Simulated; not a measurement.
Substrate model: cubic HfO2(111), 2x2 cell, 3 O-Hf-O trilayers, lowest trilayer fixed; cell 7.2 x 7.2 Å at 60°; two cation sites carry OH and two anion sites H; 12 atoms held. All values below come from PBE-D3(BJ) (plane waves to 420 eV, PAW). Sampling: 2x2x1 k points. The slab states were run without spin polarisation. No spin-orbit coupling. Slab thickness, cell and mesh are as stated and are not converged limits. No zero-point or entropy terms are included. Each state was relaxed from one prepared geometry.

One AlCl3 a cell is brought to cubic HfO2(111) with two OH and two H. Relaxed result near the molecule:

```
atom    x (Å)  y (Å)   z (Å)
------  -----  -----  ------
O(2)    3.079  4.285   8.777
O(36)   7.500  6.516   9.777
H(37)   7.317  5.885  10.513
O(38)   4.825  2.855  10.224
H(39)   4.383  1.970  10.366
H(40)   1.883  6.802   9.638
H(41)   3.196  4.402   9.751
Al(a0)  5.143  3.730  11.803
Cl(a1)  7.241  4.174  11.912
Cl(a2)  4.061  5.572  11.416
Cl(a3)  4.346  2.469  13.282
```

Question: What is the adsorption energy against the free AlCl3 and the slab before, and how much of it is dispersion?

Answer: -1.94 eV (negative: bound); the D3 term gives -0.64 eV of it. Bonds to the surface: O(38)-Al(a0) 1.83 Å.

Here AlCl3 is the monomer. The cubic phase is not the stable one at low temperature (that is monoclinic); the slab is cut from it, its cell and bottom layer are held, and the free layers may rumple.
